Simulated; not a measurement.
Take BN in the h-BN type structure (space group P6_3/mmc, No. 194; a = 2.500 Å, c = 6.412 Å) as the base.

The change: every B is replaced by Bi; the structure is relaxed again with its symmetry kept. The layers merge into a three-dimensional network (a = 4.131 Å, c = 5.100 Å): each Bi has three N at 2.39 Å in its plane and two at 2.55 Å above and below. This BiN is hypothetical.

Levels (PAW): PBEsol-D3(BJ) (420 eV, without spin-orbit coupling); r2SCAN (500 eV, no SOC).

The geometry is relaxed with PBEsol-D3(BJ).

| Property | Value |
|---|---|
| PBEsol-D3(BJ) width of the top valence band | 2.80 eV |
| PBEsol-D3(BJ) lowest conduction level above the VBM at special points | H 0.06 eV; L 0.55 eV; Γ 1.53 eV; A 1.79 eV |

What does r2SCAN give at this geometry for the gap character, width of the top valence band and lowest conduction level above the VBM at special points?

The gap character amounts to direct at H; the width of the top valence band increases by 0.29 eV, from 2.80 eV to 3.09 eV; the lowest conduction level above the VBM at special points becomes H 0.11 eV; L 0.65 eV; Γ 1.62 eV; A 1.92 eV (PBEsol-D3(BJ): H 0.06 eV; L 0.55 eV; Γ 1.53 eV; A 1.79 eV).

Higher levels are single points at the geometry relaxed with the first level. With Bi present, leaving out spin-orbit coupling can shift gaps and masses markedly. Swap products start from the parent's structure and symmetry; they can be hypothetical, and stability was not tested. Gaps this small are within the error of the level of theory; whether a gap is open can change with it.
